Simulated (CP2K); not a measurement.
A short convergence ladder for CsPbI3 (P4mm, 5 atoms in the cell)

```
CELL_PARAMETERS angstrom
      6.25855     0.00000     0.00000
      0.00000     6.25855     0.00000
      0.00000     0.00000     6.25855
ATOMIC_POSITIONS crystal
  Cs 0.00000 0.00000 0.00799
  Pb 0.50000 0.50000 0.50000
  I  0.50000 0.00000 0.50000
  I  0.00000 0.50000 0.50000
  I  0.50000 0.50000 0.00000
```

Base method: PBE, GPW, DZVP-MOLOPT-SR-GTH basis, GTH-PBE potentials (GTH_POTENTIALS) (CP2K).

Base settings: CUTOFF = 500 Ry; REL_CUTOFF = 50 Ry; SMEAR/METHOD = FERMI_DIRAC; ELECTRONIC_TEMPERATURE = 116.05 K; KPOINTS/SCHEME = MONKHORST-PACK 2 2 2; GAMMA_CENTERED = T; XC_FUNCTIONAL = PBE; Cs/BASIS_SET = DZVP-MOLOPT-SR-GTH; Cs/POTENTIAL = GTH-PBE-q9; Pb/BASIS_SET = DZVP-MOLOPT-SR-GTH.

**The width of Fermi-Dirac smearing**

The mesh stays at the base's, so the ladder's end is converged at best in this setting alone.

Only quantities that move along the ladder and can be compared are tabulated; the gap is left out on so coarse a mesh.

```csv
ELECTRONIC_TEMPERATURE,free energy less the last step's (meV/atom),pressure (GPa)
11604.5 K,-513.21,3.47
5802.26 K,-78.93,2.52
2320.9 K,-2.53,2.38
1160.45 K,-0.06,2.42
232.09 K,0.00,2.42
```

Widest ELECTRONIC_TEMPERATURE that holds the pressure within 0.05 GPa of the last step, with all finer ones: 2320.9 K; the step before is off by 0.11 GPa.

Widest ELECTRONIC_TEMPERATURE that holds the free energy within 1 meV/atom of the last step, with all finer ones: 1160.45 K; the step before is off by 2.5 meV/atom.

On the base run: the starting cell has typed, rounded lattice constants, without a prior relaxation at this level. Its lattice was rescaled by up to half a per cent. One atom was moved a little off its site on purpose. Values carry the incompleteness of an atom-centred basis.
